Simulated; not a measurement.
Starting geometry of a relaxation of a model of amorphous Si18O26C12H24, as a relaxation without the moments of this run left it. It is a model cell: composition and starting density were chosen by hand, and all elements were melted together.

```yaml
crystal:
  lattice:
    - [10.37654, 0.00000, 0.00000]
    - [0.00000, 10.37654, 0.00000]
    - [0.00000, 0.00000, 10.37654]
  atoms:
    - { symbol: Si, position: [0.14645, 0.57220, 0.77944] }
    - { symbol: Si, position: [0.20684, 0.11576, 0.94942] }
    - { symbol: Si, position: [0.21980, 0.62340, 0.52681] }
    - { symbol: Si, position: [0.50459, 0.58065, 0.21060] }
    - { symbol: Si, position: [0.41078, 0.31917, 0.11836] }
    - { symbol: Si, position: [0.11037, 0.24002, 0.18958] }
    - { symbol: Si, position: [0.02996, 0.05142, 0.72619] }
    - { symbol: Si, position: [0.51946, 0.92445, 0.35126] }
    - { symbol: Si, position: [0.65103, 0.71740, 0.49844] }
    - { symbol: Si, position: [0.12764, 0.86962, 0.37003] }
    - { symbol: Si, position: [0.31890, 0.79556, 0.15376] }
    - { symbol: Si, position: [0.23203, 0.33423, 0.89037] }
    - { symbol: Si, position: [0.94734, 0.44359, 0.58942] }
    - { symbol: Si, position: [0.77365, 0.59030, 0.66418] }
    - { symbol: Si, position: [0.00019, 0.84194, 0.11805] }
    - { symbol: Si, position: [0.92228, 0.77599, 0.83787] }
    - { symbol: Si, position: [0.87396, 0.31179, 0.34882] }
    - { symbol: Si, position: [0.72101, 0.75846, 0.28118] }
    - { symbol: O, position: [0.55582, 0.84981, 0.48890] }
    - { symbol: O, position: [0.88019, 0.80033, 0.24117] }
    - { symbol: O, position: [0.80422, 0.35936, 0.21234] }
    - { symbol: O, position: [0.39239, 0.65427, 0.12986] }
    - { symbol: O, position: [0.05530, 0.70009, 0.80043] }
    - { symbol: O, position: [0.32988, 0.56030, 0.41318] }
    - { symbol: O, position: [0.31516, 0.69150, 0.63424] }
    - { symbol: O, position: [0.64913, 0.50365, 0.73265] }
    - { symbol: O, position: [0.80327, 0.68408, 0.78988] }
    - { symbol: O, position: [0.89786, 0.44343, 0.43448] }
    - { symbol: O, position: [0.00936, 0.99975, 0.09918] }
    - { symbol: O, position: [0.65264, 0.64159, 0.19402] }
    - { symbol: O, position: [0.36126, 0.07535, 0.93825] }
    - { symbol: O, position: [0.35163, 0.38134, 0.98514] }
    - { symbol: O, position: [0.53491, 0.59325, 0.48148] }
    - { symbol: O, position: [0.12772, 0.45680, 0.88779] }
    - { symbol: O, position: [0.62594, 0.34165, 0.58707] }
    - { symbol: O, position: [0.00412, 0.21115, 0.73401] }
    - { symbol: O, position: [0.01021, 0.23948, 0.31271] }
    - { symbol: O, position: [0.92031, 0.78244, 0.99694] }
    - { symbol: O, position: [0.13190, 0.72375, 0.45104] }
    - { symbol: O, position: [0.39473, 0.85779, 0.28119] }
    - { symbol: O, position: [0.63701, 0.16588, 0.13241] }
    - { symbol: O, position: [0.13961, 0.02727, 0.83817] }
    - { symbol: O, position: [0.64499, 0.89511, 0.25568] }
    - { symbol: O, position: [0.51348, 0.42963, 0.17242] }
    - { symbol: C, position: [0.51610, 0.17854, 0.07872] }
    - { symbol: C, position: [0.12721, 0.07516, 0.11215] }
    - { symbol: C, position: [0.92545, 0.28070, 0.64987] }
    - { symbol: C, position: [0.31356, 0.64292, 0.76562] }
    - { symbol: C, position: [0.93734, 0.87647, 0.35806] }
    - { symbol: C, position: [0.27851, 0.28853, 0.23837] }
    - { symbol: C, position: [0.45229, 0.58287, 0.38734] }
    - { symbol: C, position: [0.14537, 0.77880, 0.19296] }
    - { symbol: C, position: [0.89321, 0.94108, 0.76835] }
    - { symbol: C, position: [0.47851, 0.08466, 0.99678] }
    - { symbol: C, position: [0.59903, 0.39357, 0.68838] }
    - { symbol: C, position: [0.11986, 0.50265, 0.61327] }
    - { symbol: H, position: [0.89985, 0.82780, 0.44451] }
    - { symbol: H, position: [0.31331, 0.21971, 0.31148] }
    - { symbol: H, position: [0.49950, 0.06267, 0.37388] }
    - { symbol: H, position: [0.32827, 0.72526, 0.83058] }
    - { symbol: H, position: [0.06075, 0.33474, 0.09337] }
    - { symbol: H, position: [0.19716, 0.02471, 0.17481] }
    - { symbol: H, position: [0.26413, 0.38092, 0.28900] }
    - { symbol: H, position: [0.83224, 0.98948, 0.84092] }
    - { symbol: H, position: [0.17480, 0.41132, 0.61674] }
    - { symbol: H, position: [0.52774, 0.35461, 0.75758] }
    - { symbol: H, position: [0.78838, 0.21485, 0.40759] }
    - { symbol: H, position: [0.89618, 0.97337, 0.34967] }
    - { symbol: H, position: [0.77965, 0.44911, 0.20404] }
    - { symbol: H, position: [0.83137, 0.92847, 0.68284] }
    - { symbol: H, position: [0.39412, 0.57571, 0.78054] }
    - { symbol: H, position: [0.28919, 0.32557, 0.75776] }
    - { symbol: H, position: [0.12585, 0.67698, 0.21629] }
    - { symbol: H, position: [0.67518, 0.24995, 0.15469] }
    - { symbol: H, position: [0.82809, 0.24054, 0.64143] }
    - { symbol: H, position: [0.54431, 0.00727, 0.96883] }
    - { symbol: H, position: [0.34794, 0.87247, 0.03793] }
    - { symbol: H, position: [0.48746, 0.13043, 0.63535] }
    - { symbol: H, position: [0.08176, 0.02112, 0.59620] }
    - { symbol: H, position: [0.44636, 0.08274, 0.67124] }
```

Computed with PBE, scalar-relativistic without spin-orbit coupling (plane waves to 420 eV, PAW). Sampling: the zone centre alone; Fermi-Dirac width 0.01 eV; collinear spin, started from moments on atoms (at the end a net moment of 0.0 μB, with unpaired spins of both signs, a broken-symmetry state; no other order was tried). The cell may change its volume, not its shape.

Cut-offs for bonds: Si-Si 2.60 Å, Si-O 2.00 Å, Si-C 2.19 Å, Si-H 1.70 Å, O-O 1.58 Å, O-C 1.74 Å, O-H 1.18 Å, C-C 1.78 Å, C-H 1.32 Å, H-H 0.90 Å. Two cations that share two anions don't count as bonded, nor two that share one unless they lie closer than Si-Si 2.38 Å, Si-C 2.00 Å, C-C 1.63 Å.

Question: What does the relaxation do?

Answer: The energy falls by 3 meV/atom in 15 steps, and the largest force component goes from 0.71 to 0.019 eV/Å. The calculation finished and met its thresholds. The volume changes by -0.6 %, to 1111.0 Å³ (the energy change holds a step, far smaller than the fall itself, where a fresh plane-wave basis is taken at the new cell). Stress components of up to 1.1 GPa stay. Mean coordination at one set of cut-offs (metal atoms count anions alone where O, N, F or Cl are present): Si 3.94 to 3.94, O 2.00 to 2.00, C 3.58 to 3.58, H 1.00 to 1.00.

Question: Which 6 atoms move most, and how (Å, apart from the cell's own change and a common shift)?

Answer: 
```
atom     dx     dy     dz
----  -----  -----  -----
H59    0.02  -0.10   0.24
O35    0.09  -0.13   0.16
O19    0.04  -0.15   0.12
Si9   -0.03  -0.19  -0.01
Si8   -0.01  -0.09   0.16
O33    0.05  -0.17   0.01
```
